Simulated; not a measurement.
The starting structures come from a database of crystals and need not be the phases stable at ambient conditions.

By PBEsol, the system below comes out a metal.

Crystal: AlB2 (P6/mmm, not sure to be the ambient phase, 3 atoms a cell, 8.3 Å³ an atom, 3 GPa at this level); planes in its conventional cell.

Method: PBEsol (plane waves, PAW).

Ballistic conductance counts the channels of both spins, as a mean over 0.1 eV about the Fermi level; spin-orbit coupling is left out.

```tsv
plane	area (Å²)	G/A (10¹⁵ S/m²)
(100)	9.7	0.77
(001)	7.7	___
(110)	16.7	___
```

**Question.** What belongs in the gaps?

**Answer.** 
- (001), G/A (10¹⁵ S/m²): 1.0
- (110), G/A (10¹⁵ S/m²): 0.74
